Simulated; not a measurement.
CdS, response to strain

Start from CdS in the wurtzite structure (space group P6_3mc, No. 186; a = 4.196 Å, c = 6.830 Å). Axes: x lies along a and z along c of the hexagonal cell.

Strains are applied to the cell and any free atomic positions relax.

Level of theory: DFT with PBE, PAW potentials and a 420 eV plane-wave cutoff, without spin-orbit coupling.

Notes on the quantities. energy relative to the base: free energy F; pressure: mean of the normal stresses, compression positive.

```csv
case,electron mass,energy relative to the base,band gap,pressure
base,"0.12 mₑ along c, 0.13 mₑ across (at Γ)",0 meV/atom,1.11 eV,0.00 GPa
tensor shear ε_xz = +1.00 %,"0.12 mₑ along z, 0.13 mₑ across (at Γ)",?,?,0.00 GPa
tensor shear ε_xz = +0.67 %,"0.12 mₑ along z, 0.13 mₑ across (at Γ)",+0.2 meV/atom,1.10 eV,0.00 GPa
tensor shear ε_xz = +1.33 %,"0.12 mₑ along z, 0.13 mₑ across (at Γ)",+0.9 meV/atom,1.08 eV,-0.01 GPa
tensor shear ε_xz = +1.67 %,"0.12 mₑ along z, 0.13 mₑ across (at Γ)",+1.4 meV/atom,1.07 eV,-0.01 GPa
tensor shear ε_xz = +0.33 %,"0.12 mₑ along z, 0.13 mₑ across (at Γ)",+0.1 meV/atom,1.11 eV,0.00 GPa
tensor shear ε_xz = +2.00 %,"0.12 mₑ along z, 0.13 mₑ across (at Γ)",?,1.06 eV,-0.01 GPa
```

### Question
Some entries are withheld; estimate them.

### Answer

- tensor shear ε_xz = +1.00 %, energy relative to the base: +0.5 meV/atom
- tensor shear ε_xz = +1.00 %, band gap: 1.09 eV
- tensor shear ε_xz = +2.00 %, energy relative to the base: +2.0 meV/atom

Effective masses come from finite differences of ±0.01 Å⁻¹. No phonon test of stability was made.
